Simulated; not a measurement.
TiN (rock salt; ideal stoichiometry), cell Ti32N32, with the crystal as the starting point [in the run: it stayed crystalline; mean temperature 304 K (target 300 K)]; MD at a mean temperature of 304 K and a mean pressure of 0.0 GPa, 7.5 ps sampled (in preparation the cell's shape was held), k-points: one point, (1/4, 1/4, 1/4), no spin polarisation or spin-orbit coupling.

Prepared at the same level. The single k-point off the zone centre breaks the cell's symmetry and adds a spurious shear stress. Nuclei are classical, so zero-point motion is missing. On the run's last frame a denser k-mesh moved the forces by 0.123 eV/Å rms, the static pressure by -0.20 GPa and the free energy by -3 meV/atom, which is about how far such values are converged. Warnings of the run: stress scf threshold loose, symmetry auto disabled.

Task: Estimate the N-Ti-N angle; volume per atom; coordination of N (bonds up to N-Ti 2.90 Å); density that PBE run with an electronic-structure code returns for this input.

Result: 
The N-Ti-N angle is mean 107°, spread 34° (two groups: most angles lie around a right angle, the rest near a straight line), and the volume per atom is 9.7 Å³. The coordination of N (bonds up to N-Ti 2.90 Å) is 6.00 (6-fold 100 %) and the density is 5.30 g/cm³.
